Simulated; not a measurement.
Start of a relaxation of (ZnSe)1/(CdSe)5 wurtzite (10-10) superlattice on CdSe (ZnSe held in this type, which need not be the stable form):

```
CELL_PARAMETERS angstrom
      4.38321     0.00000     0.00000
      0.00000     7.15444     0.00000
      0.00000     0.00000    22.27824
ATOMIC_POSITIONS crystal
  Zn 0.00000 0.00000 0.00000
  Se 0.00000 0.37600 0.00000
  Zn 0.50000 0.50000 0.04939
  Se 0.50000 0.87600 0.04939
  Cd 0.50000 0.00000 0.15556
  Se 0.50000 0.37600 0.15556
  Cd 0.00000 0.50000 0.21235
  Se 0.00000 0.87600 0.21235
  Cd 0.00000 0.00000 0.32593
  Se 0.00000 0.37600 0.32593
  Cd 0.50000 0.50000 0.38272
  Se 0.50000 0.87600 0.38272
  Cd 0.50000 0.00000 0.49630
  Se 0.50000 0.37600 0.49630
  Cd 0.00000 0.50000 0.55309
  Se 0.00000 0.87600 0.55309
  Cd 0.00000 0.00000 0.66667
  Se 0.00000 0.37600 0.66667
  Cd 0.50000 0.50000 0.72346
  Se 0.50000 0.87600 0.72346
  Cd 0.50000 0.00000 0.83703
  Se 0.50000 0.37600 0.83703
  Cd 0.00000 0.50000 0.89382
  Se 0.00000 0.87600 0.89382
```

Level of theory: PBE (plane waves to 420 eV, PAW). Spin–orbit coupling is left out. Its k-point mesh 6×4×1, Fermi–Dirac width 0.01 eV.

Held fixed: cell quantities a, b, angles; free forces relaxed under 0.02 eV/Å.

Q: What does it relax into, and how much energy is released?

A: The energy falls by 0.217 eV, and the end has space group Pmn2_1, which the start had and the run cannot lower.

```
CELL_PARAMETERS angstrom
      4.38321     0.00000     0.00000
      0.00000     7.15444     0.00000
      0.00000     0.00000    22.27120
ATOMIC_POSITIONS crystal
  Zn 0.00000 0.99405 0.99880
  Se 0.00000 0.35577 0.00694
  Zn 0.50000 0.49405 0.05059
  Se 0.50000 0.85577 0.04244
  Cd 0.50000 0.99819 0.15417
  Se 0.50000 0.37769 0.15542
  Cd 0.00000 0.50345 0.21213
  Se 0.00000 0.87926 0.21246
  Cd 0.00000 0.00348 0.32600
  Se 0.00000 0.37921 0.32572
  Cd 0.50000 0.50343 0.38257
  Se 0.50000 0.87914 0.38278
  Cd 0.50000 0.00330 0.49640
  Se 0.50000 0.37904 0.49619
  Cd 0.00000 0.50330 0.55299
  Se 0.00000 0.87904 0.55320
  Cd 0.00000 0.00343 0.66682
  Se 0.00000 0.37914 0.66661
  Cd 0.50000 0.50348 0.72338
  Se 0.50000 0.87921 0.72366
  Cd 0.50000 0.00345 0.83726
  Se 0.50000 0.37926 0.83693
  Cd 0.00000 0.49819 0.89522
  Se 0.00000 0.87769 0.89397
```
